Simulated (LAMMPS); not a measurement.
Surface tension of the liquid across the composition of Cu (fcc) with a share x of Cu sites Ni; each row has its own temperature.

Computed with classical MD, pair style eam, the elements' _u3.eam files (universal-3 set of Foiles, Baskes and Daw) (LAMMPS).

```json
[
 {"x": "0.25", "surface tension": "0.77 ± 0.03 N/m", "T (K)": "1740"},
 {"x": "0.5", "surface tension": "0.81 ± 0.03 N/m", "T (K)": "1850"},
 {"x": "0.75", "surface tension": "0.80 ± 0.03 N/m", "T (K)": "1960"}
]
```

Uncertainties are statistical and leave out the potential's own error.
